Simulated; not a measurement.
Consider Ge in the diamond structure (space group Fd-3m, No. 227; a = 5.762 Å).

The other end (x = 1) is Sn in the diamond structure (space group Fd-3m, No. 227): 36.85 Å³/atom, gap zero.

The values are results of DFT with PBE, PAW potentials and a 420 eV plane-wave cutoff, no SOC, not measurements.

Base values:

```
Quantity                        Result
-----------------------------  -------
Shortest interatomic distance  2.495 Å
```

Now apply this change: Sn replaces 62.5 % of the Ge, ordered in a cell of 8 atoms (starting symmetry Pm) and fully relaxed.

Starting cell:

```xyz
8
Lattice="0.0000 -3.1748 -3.1748 -6.3496 0.0000 0.0000 0.0000 6.3496 -6.3496" Properties=species:S:1:pos:R:3 pbc="T T T"
Ge    -3.1748     0.0000     0.0000
Sn     0.0000     3.1748    -6.3496
Sn    -3.1748     3.1748    -3.1748
Ge     0.0000     0.0000    -3.1748
Sn    -1.5874    -1.5874    -1.5874
Sn    -4.7622     4.7622    -4.7622
Ge    -1.5874     1.5874    -4.7622
Sn    -4.7622     1.5874    -1.5874
```

Question: How does this affect the shortest interatomic distance?

Answer: The shortest interatomic distance goes up by 0.021 Å (2.495 Å → 2.516 Å).

Question: Estimate the effect on the mixing energy.

Answer: The mixing energy amounts to +0.03 eV/atom (to 0.01 eV only: unlike meshes or grids).

Each cell is one ordered arrangement of few atoms, which overstates ordering effects compared with a random alloy. Stability against distortions was not tested. The final runs are not spin-polarised. The zero or small gap of Ge can change with the level of theory.
